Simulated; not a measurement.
Migration barriers: O vacancy in spinel MgAl2O4, charge state +2

Defect migration in spinel MgAl2O4: O vacancy, charge state +2. These are PBE, PAW (plane waves to 420 eV) values and carry that method's errors.

Settings: 56 host sites, the relaxed PBE lattice, the Γ point alone, smearing 0.01 eV, spin-restricted, no image-charge correction. Static, classical nuclei. The charge state is imposed; whether it is stable for some Fermi level was not computed. Forms of the defect that were not tried may lie lower.

Barriers: single points on a 2×2×2 k-point mesh shifted by half a step at the bands' geometries.

```json
[
 {"Route": "a nearby O atom hops onto the vacant site", "Start site over the lowest site run (eV)": "0.00", "Hop (Å)": "2.85", "Forward barrier (eV)": "0.98", "Backward barrier (eV)": "0.98", "Neighbours at the start": "Al at 1.89, 2 Al at 1.94; Mg at 1.96 Å", "Neighbours at the saddle": "Al at 1.77; 2 Mg at 2.03 Å", "Saddle order": "inconclusive, on a symmetry element", "Forward, on the band's own sampling (eV)": "0.96"},
 {"Route": "a nearby O atom hops onto the vacant site", "Start site over the lowest site run (eV)": "0.00", "Hop (Å)": "2.30", "Forward barrier (eV)": "1.64", "Backward barrier (eV)": "1.64", "Neighbours at the start": "2 Al at 1.89, Al at 1.99; Mg at 2.03 Å", "Neighbours at the saddle": "2 Al at 1.72 Å", "Saddle order": "first order", "Forward, on the band's own sampling (eV)": "1.61"},
 {"Route": "a nearby O atom hops onto the vacant site", "Start site over the lowest site run (eV)": "0.00", "Hop (Å)": "3.20", "Forward barrier (eV)": "2.94", "Backward barrier (eV)": "2.94", "Neighbours at the start": "3 Al at 1.92; Mg at 1.89 Å", "Neighbours at the saddle": "2 Al at 2.08; Mg at 1.82; 2 O at 2.34 Å", "Saddle order": "inconclusive, on a symmetry element", "Forward, on the band's own sampling (eV)": "2.92"}
]
```

Paths come from climbing-image nudged elastic band runs. Of the routes that converged and passed our checks, the lowest saddle point lies 0.98 eV above the lowest of the sites run (a nearby O atom hops onto the vacant site); other sites, such as split forms, and other routes may lie lower. A band can be held on a symmetry element, so unchecked saddle points there may be too high.

The whole set of runs took very roughly 0.4 core-hours.
